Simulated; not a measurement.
Cost and result by functional for the adsorption energy of O on the 1x1 (110) surface of zinc-blende InP (cut with top plane In + P), one in a 2x1 cell, started at the site 'bridge In-P (span 5.2 Å)', in the program (plane waves, PAW). Single points on the PBE structure, on one kind of machine; costs are rough ratios of the slab run's core time (references not counted) to the cheapest single point. r2SCAN's cost holds its higher cutoff (500 against 420 eV). Differences are taken against r2SCAN for comparison alone: no measured value is at hand, so the table doesn't rank accuracy. The points keep PBE's geometry, so each functional's own relaxation is left out.

Host crystal: zinc-blende InP, with a band gap (PBE, scalar-relativistic without spin-orbit coupling).

Model: 21-atom slab, 8.9 Å thick at the start under the adsorbate (thin: gaps and levels are the slab's own), 3x4x1 mesh, Fermi-Dirac 0.01 eV, dipole correction, 8 atoms held, the rest relaxed; no symmetry held; spin-polarised, no spin-orbit, no U, no dispersion correction. The starting moment vanished. At the end it is bonded to P. In PBE it is, or lies within 0.03 eV of, the lowest of the starts that converged. These notes are the PBE run's. r2SCAN: The program's check for a lower electronic state was not made. Adsorption energies are against ½ O2(g). A negative adsorption energy means that the adsorbate is more stable on the surface than in its reference.

```tsv
functional	relative cost	adsorption energy (eV)	less r2SCAN (eV)
RPBE	1	-1.57	0.09
r2SCAN	3	-1.66	0.00
PBE (the relaxed run's value)	–	-1.70	-0.04
```

The values span 0.13 eV, while the single points' costs differ by a factor of roughly 3. Differences are of unrounded values.

The program is a code for electronic structure.
